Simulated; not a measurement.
Zinc-blende CdS held on (001) zinc-blende MgS (a hypothetical substrate, as bulk MgS is rock salt) takes an in-plane strain of -3.84 % and relaxes by +5.24 % along the normal; a/√2 of the free crystal is 4.190 Å.

These are PBE (plane waves to 420 eV, PAW) values and carry that method's errors. No spin–orbit coupling. Its k-point mesh 8×8×5, Fermi–Dirac width 0.01 eV.

**Question.** Find the Poisson ratio that this response implies and the critical thickness by Matthews and Blakeslee for 60° dislocations in a single layer, h = b (1 − ν/4) [ln(h/b) + 1] / [4π f (1 + ν)].

**Answer.** ε⊥/ε∥ = −2ν/(1 − ν) gives ν = 0.41 (an average over this finite strain, with about 0.1 % of mesh error in the strains). With b = a/√2 = 4.19 Å and f = 0.0384, iteration ends at h ≈ 11 Å. The formula is an equilibrium bound; grown layers often stay strained beyond it.
